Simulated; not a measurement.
Take Pb in the fcc (Cu type) structure (space group Fm-3m, No. 225; a = 5.0400 Å; relaxed with 0.1 eV smearing) as the base. Axes: x, y, z lie along the cube axes.

Level of theory: plane-wave PAW DFT at the PBE level (unnamed code 420 eV), no spin-orbit coupling.

Strains are applied to the cell and any free atomic positions relax; under biaxial strain the out-of-plane vector relaxes too.

One change was made to it. Results:

The volume per atom increases by 0.37 Å³ (32.01 Å³ → 32.38 Å³); the energy increases by 3.3 meV/atom.

Which change produced these results?
A. biaxial strain +2.50 %, plane normal [001], relaxed out of plane
B. biaxial strain +0.50 %, plane normal [001], relaxed out of plane
C. biaxial strain −2.50 %, plane normal [001], relaxed out of plane
D. biaxial strain +1.50 %, plane normal [001], relaxed out of plane

A, biaxial strain +2.50 %, plane normal [001], relaxed out of plane. For comparison, the volume per atom in the other runs: biaxial strain +0.50 %, plane normal [001], relaxed out of plane gives 32.09 Å³; biaxial strain +1.50 %, plane normal [001], relaxed out of plane gives 32.24 Å³; biaxial strain −2.50 %, plane normal [001], relaxed out of plane gives 31.60 Å³.

Stability against distortions was not tested.
